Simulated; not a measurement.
Base system: ZnS in the zinc blende structure (space group F-43m, No. 216).

```
ZnS
1.0
    0.00000     2.72175     2.72175
    2.72175     0.00000     2.72175
    2.72175     2.72175     0.00000
S Zn
1 1
Cartesian
  4.08262   4.08262   4.08262
  0.00000   0.00000   0.00000
```

Cartesian axes are those of the cell as printed.

Calculations: plane-wave PAW DFT at the PBE level (unnamed code 420 eV), no spin-orbit coupling, earlier PAW set.

For the base:

- Valence-band top at Γ: 0.00, 0.00, 0.00 eV

It is then changed as follows: a free-standing slab of 5 layers (10 atoms, 2 a layer) is cut normal to [110], with 15 Å of vacuum and the in-plane cell held at bulk.

Question: Predict the new gap character and valence-band top at Γ.

Answer: The gap character is direct at Γ; the valence-band top at Γ (three highest levels, from the VBM) changes from 0.00, 0.00, 0.00 eV to 0.00, -0.19, -0.23 eV.

Gaps are read on the SCF mesh and a high-symmetry path. Whether these cells are dynamically stable was not tested. Labels are those of the standard path for the cell's own space group.
